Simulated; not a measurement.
A periodic model of wurtzite BeO, Cu on a O site: The frame is taken from a snapshot of dynamics held at 200 K (mean kinetic temperature of the stretch 185 K), run with the CHGNet potential and a short-range wall. The name is that of the starting crystal, which the dynamics can distort; the cell is held at a set size, which can lie a per cent or two off the relaxed lattice, and any defect was built in by hand and is neutral. The stretch lasted under a few ps.

```xyz
96
Lattice="8.1460 0.0000 0.0000 0.0000 9.4062 0.0000 0.0000 0.0000 8.8205" Properties=species:S:1:pos:R:3 pbc="T T T"
Be     1.3397     0.7340     2.0910
Be     0.0199     1.6496     4.4893
O      1.3187     0.7580     3.7865
O      0.0131     1.5384     1.6712
Be     0.0680     3.2134     2.1421
Be     1.3568     3.9739     4.3746
O      0.0486     3.0996     3.8219
O      1.3427     4.0219     1.6281
Be     1.0179     0.5327     6.7210
Be     8.1273     1.5854     0.0198
O      1.2642     0.7468     8.3450
O      8.0384     1.6117     6.1316
Be     0.0949     3.1694     6.6073
Be     1.2800     3.9542     0.0545
O      0.0029     3.1802     8.2332
O      1.3943     4.0335     6.0915
Be     1.3071     5.6080     2.2731
Be     8.1168     6.2062     4.4950
O      1.3298     5.5944     3.8925
O      0.0089     6.2916     1.6487
Be     8.1043     7.7548     2.2272
Be     1.3759     8.6632     4.3566
O      8.1053     7.7950     3.8723
O      1.3887     8.5401     1.6746
Be     1.3916     5.5877     6.7122
Be     0.0629     6.2608     0.0323
O      1.3942     5.4309     8.2618
O      0.0273     6.2540     6.0750
Be     8.0584     7.8378     6.5447
Be     1.3289     8.5566     8.8188
O      0.0787     7.8270     8.1824
O      1.2631     8.5563     6.0683
Be     4.1727     0.6942     2.1125
Be     2.7344     1.5609     3.7769
O      4.0787     0.7681     3.8242
O      2.6945     1.6175     1.6782
Be     2.7205     3.2344     2.0915
Be     4.1276     3.9085     4.4050
O      2.7510     3.2037     3.7665
O      4.1276     3.8800     1.6755
Be     4.3106     0.6249     6.7271
Be     2.6528     1.5731     8.7433
O      4.0914     0.7193     8.3072
Cu     2.5987     1.6228     5.8714
Be     2.8171     3.4913     6.6481
Be     4.1402     3.9335     0.0346
O      2.7334     3.1997     8.2507
O      4.1974     4.0766     6.0907
Be     4.0321     5.4549     2.2979
Be     2.6939     6.3240     4.4756
O      4.0123     5.5021     3.9214
O      2.6803     6.2000     1.6855
Be     2.7329     7.6922     2.2518
Be     4.0925     8.5997     4.3560
O      2.7158     7.8193     3.9189
O      4.0804     8.5454     1.7735
Be     4.1547     5.5237     6.7025
Be     2.7664     6.2815     8.8093
O      4.1298     5.5499     8.3634
O      2.6894     6.3467     6.1711
Be     2.7155     7.8969     6.6191
Be     4.0681     8.4909     0.0690
O      2.7582     7.7852     8.2569
O      4.1475     8.5228     6.0116
Be     6.7715     0.8175     2.1849
Be     5.5147     1.5892     4.4262
O      6.7815     0.7598     3.8987
O      5.4660     1.4952     1.6372
Be     5.5215     3.1155     2.2029
Be     6.8155     3.9090     4.4850
O      5.4507     3.1165     3.9123
O      6.8296     3.8849     1.6365
Be     6.7158     0.8408     6.6282
Be     5.3608     1.5391     8.7912
O      6.7689     0.7545     8.2553
O      5.4054     1.6224     6.0796
Be     5.4929     3.2153     6.6686
Be     6.8471     3.9526     8.7554
O      5.4031     3.0983     8.2379
O      6.8698     3.9829     6.0743
Be     6.7689     5.4765     2.2627
Be     5.4271     6.2474     4.4402
O      6.7655     5.4966     3.8687
O      5.4352     6.1607     1.7184
Be     5.4517     7.7241     2.2264
Be     6.7527     8.5545     4.3552
O      5.4485     7.7613     3.8232
O      6.7743     8.5288     1.6588
Be     6.8593     5.5623     6.6327
Be     5.4885     6.2279     0.1174
O      6.8327     5.5381     8.3233
O      5.4522     6.2620     6.1140
Be     5.4485     7.8032     6.7622
Be     6.7890     8.6357     0.0551
O      5.4086     7.8132     8.3941
O      6.6923     8.6572     6.1019
```

All values below come from PBE, scalar-relativistic without spin-orbit coupling (plane waves to 420 eV, PAW). Sampling: a 2×2×2 Γ-centred mesh; Fermi-Dirac width 0.01 eV; collinear spin, started from moments on atoms next to the defect (it ended at a net 1.0 μB; no other start was tried, so the spin state can be metastable).

Problem. What static pressure (without the ions' kinetic part) does the frame have on this sampling and cutoff?

Solution. 4.47 GPa

Problem. Which atoms bear the largest forces, and how large is the r.m.s. force component?

Solution. Be9 (2.36 eV/Å along [0.77, 0.62, 0.12]), Be41 (2.27 eV/Å along [-0.89, 0.06, -0.45]), O31 (2.14 eV/Å along [-0.71, -0.23, 0.67]), O27 (2.00 eV/Å along [-0.17, 0.70, 0.69]), Be14 (1.85 eV/Å along [0.70, -0.06, -0.71]), O79 (1.69 eV/Å along [0.56, 0.46, 0.69]), O7 (1.62 eV/Å along [-0.26, 0.88, 0.41]), O39 (1.60 eV/Å along [-0.35, 0.48, -0.80]). The r.m.s. component is 0.65 eV/Å.
